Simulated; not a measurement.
## (Al,Ge)(As,Ge): AlAsGe14

A 16-atom cell of (Al,Ge)(As,Ge) started in the zinc blende structure, site fractions Al 0.125, Ge 0.875, As 0.125, Ge 0.875, short-range order -0.14 among the nearest mixed sites (0 is random, a negative value favours unlike neighbours), space group R3m at the end, an ordered arrangement that its symmetry holds.

The mixing enthalpy is taken against the end members in the zinc blende type, relaxed in the same cell and mesh.

Levels used, each named beside its values: PBE (plane waves to 420 eV, PAW); HSE06 (plane waves to 420 eV, PAW). Geometries and values that name no level are of the first. Scalar-relativistic, without spin–orbit coupling; PBE gaps are too small against experiment. Its k-point mesh 4×4×4, Fermi–Dirac width 0.01 eV. HSE06 ran on meshes of its own (3×3×3); its edges and gaps are taken over the mesh and over extra points off it, mostly where PBE has its edges.

- volume per atom = 24.03 Å³
- Ge–Ge bonds (within 1.22 times the sum of covalent radii) = 2.498 Å on average, from 2.475 to 2.524 (25)
- As–Ge bonds (within 1.22 times the sum of covalent radii) = 2.545 Å on average, from 2.545 to 2.545 (3)
- Al–Ge bonds (within 1.22 times the sum of covalent radii) = 2.468 Å on average, from 2.468 to 2.468 (3)
- Al–As bonds (within 1.22 times the sum of covalent radii) = 2.510 Å on average, from 2.510 to 2.510 (1)
- mixing enthalpy per site of the first mixed sublattice = 110 meV
- departure of the mean lattice parameter from Vegard's line = +0.3 %
- PBE gap over the mesh and listed points off it = closed or nearly so
- HSE06 gap (3×3×3 mesh) = closed

```yaml
crystal:
  lattice:
    - [0.01619, 5.76330, 5.76330]
    - [5.77949, 0.00000, 5.77949]
    - [5.77949, 5.77949, 0.00000]
  atoms:
    - { symbol: Ge, position: [0.99393, 0.00643, 0.99982] }
    - { symbol: Ge, position: [0.99813, 0.00062, 0.50062] }
    - { symbol: Ge, position: [0.99393, 0.49982, 0.99982] }
    - { symbol: Ge, position: [0.99393, 0.49982, 0.50643] }
    - { symbol: Ge, position: [0.50614, 0.99648, 0.00089] }
    - { symbol: Ge, position: [0.50614, 0.99648, 0.49648] }
    - { symbol: Al, position: [0.50313, 0.49896, 0.99896] }
    - { symbol: Ge, position: [0.50614, 0.50089, 0.49648] }
    - { symbol: Ge, position: [0.13043, 0.12168, 0.12622] }
    - { symbol: Ge, position: [0.13043, 0.12168, 0.62168] }
    - { symbol: As, position: [0.12538, 0.62487, 0.12487] }
    - { symbol: Ge, position: [0.13043, 0.62622, 0.62168] }
    - { symbol: Ge, position: [0.61969, 0.12903, 0.12564] }
    - { symbol: Ge, position: [0.62278, 0.12574, 0.62574] }
    - { symbol: Ge, position: [0.61969, 0.62564, 0.12564] }
    - { symbol: Ge, position: [0.61969, 0.62564, 0.62903] }
```
